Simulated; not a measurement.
# InPd under a change: tensor shear ε_xy = +1.14 %

Consider InPd in the CsCl type structure (space group Pm-3m, No. 221; a = 3.306 Å; relaxed with 0.1 eV smearing). Axes: x, y, z lie along the cube axes.

The change: tensor shear ε_xy = +1.14 % (engineering shear γ = 0.0228); the atoms relax in the strained cell.

Calculations: DFT with PBE, PAW potentials and a 420 eV plane-wave cutoff, without spin-orbit coupling. Γ-centred 17×17×17 mesh, Fermi–Dirac width 0.1 eV.

The volume per atom is still 18.07 Å³ and the space group goes from Pm-3m (No. 221) to Cmmm (No. 65). The shortest interatomic distance shrinks by 0.0217 Å to 2.842 Å and the energy increases by 1.3 meV/atom. The band gap remains zero and the stress (xx, yy, zz, yz, xz, xy; compression positive) amounts to (0.1, 0.1, 0.1, 0.0, 0.0, -1.0) GPa.

Cost of the whole job for the changed cell (relaxation, final SCF and bands): about 50 core-seconds (a rough figure).

No phonon test of stability was made. All final runs are without spin polarisation.
